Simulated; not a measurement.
Starting structure for the (100) surface of germanium, 1 pair of surface atoms bonded, Si on all surface atoms, Cl on every dangling bond (bottom of the slab: built like the top, H on every dangling bond, free).

```yaml
crystal:
  lattice:
    - [8.14587, 0.00000, 0.00000]
    - [0.00000, 4.07294, 0.00000]
    - [0.00000, 0.00000, 33.00000]
  atoms:
    - { symbol: Ge, position: [0.34679, 0.00000, 0.29548] }
    - { symbol: Ge, position: [0.65321, 0.00000, 0.29548] }
    - { symbol: Ge, position: [0.25000, 0.50000, 0.33912] }
    - { symbol: Ge, position: [0.75000, 0.50000, 0.33912] }
    - { symbol: Ge, position: [0.50000, 0.50000, 0.38275] }
    - { symbol: Ge, position: [0.00000, 0.50000, 0.38275] }
    - { symbol: Ge, position: [0.50000, 0.00000, 0.42639] }
    - { symbol: Ge, position: [0.00000, 0.00000, 0.42639] }
    - { symbol: Ge, position: [0.75000, 0.00000, 0.47003] }
    - { symbol: Ge, position: [0.25000, 0.00000, 0.47003] }
    - { symbol: Ge, position: [0.75000, 0.50000, 0.51366] }
    - { symbol: Ge, position: [0.25000, 0.50000, 0.51366] }
    - { symbol: Ge, position: [0.00000, 0.50000, 0.55730] }
    - { symbol: Ge, position: [0.50000, 0.50000, 0.55730] }
    - { symbol: Ge, position: [0.00000, 0.00000, 0.60094] }
    - { symbol: Ge, position: [0.50000, 0.00000, 0.60094] }
    - { symbol: Ge, position: [0.25000, 0.00000, 0.64457] }
    - { symbol: Ge, position: [0.75000, 0.00000, 0.64457] }
    - { symbol: Si, position: [0.34679, 0.50000, 0.68821] }
    - { symbol: Si, position: [0.65321, 0.50000, 0.68821] }
    - { symbol: H, position: [0.29356, 0.00000, 0.24976] }
    - { symbol: H, position: [0.70644, 0.00000, 0.24976] }
    - { symbol: Cl, position: [0.27457, 0.50000, 0.75024] }
    - { symbol: Cl, position: [0.72543, 0.50000, 0.75024] }
```

Computed with PBE (plane waves to 420 eV, PAW).

Slab: 24 atoms, 16.5 Å thick at the start with caps and adatoms; k 4x7x1, smearing 0.025 eV, dipole-corrected; 4 atoms held, the rest relaxed; symmetry of the start imposed; no spin, no spin-orbit, no U. Held atoms (counted from 1): 9, 10, 11, 12.

Question: Which atoms move most when this structure relaxes, how far, and what energy is gained?

Answer: the energy falls by 0.98 eV. It is one candidate, not shown to be the stable structure of the face. Moves over a fifth of the largest (Å, atoms counted from 1):

| atom | Δx | Δy | Δz |
|---|---|---|---|
| Cl23 | -0.06 | 0.00 | -0.32 |
| Cl24 | 0.06 | 0.00 | -0.32 |
| Si19 | 0.02 | 0.00 | -0.24 |
| Si20 | -0.02 | 0.00 | -0.24 |
| H21 | -0.11 | 0.00 | 0.22 |
| H22 | 0.11 | 0.00 | 0.22 |
| Ge1 | -0.02 | 0.00 | 0.17 |
| Ge2 | 0.02 | 0.00 | 0.17 |
| Ge5 | 0.00 | 0.00 | 0.13 |
| Ge16 | 0.00 | 0.00 | -0.13 |
| Ge6 | 0.00 | 0.00 | -0.12 |
| Ge15 | 0.00 | 0.00 | 0.12 |
| Ge17 | 0.12 | 0.00 | 0.02 |
| Ge18 | -0.12 | 0.00 | 0.02 |
| Ge3 | 0.11 | 0.00 | 0.00 |
| Ge4 | -0.11 | 0.00 | 0.00 |
| Ge7 | 0.00 | 0.00 | 0.07 |
| Ge8 | 0.00 | 0.00 | -0.07 |
| Ge13 | 0.00 | 0.00 | 0.07 |
| Ge14 | 0.00 | 0.00 | -0.07 |

Path of the relaxation:

```tsv
step	E − E_final (eV)	largest force component (eV/Å)
1	0.981	1.396
2	0.106	0.480
3	0.005	0.156
4	0.000	0.043
5	0.000	0.009
```
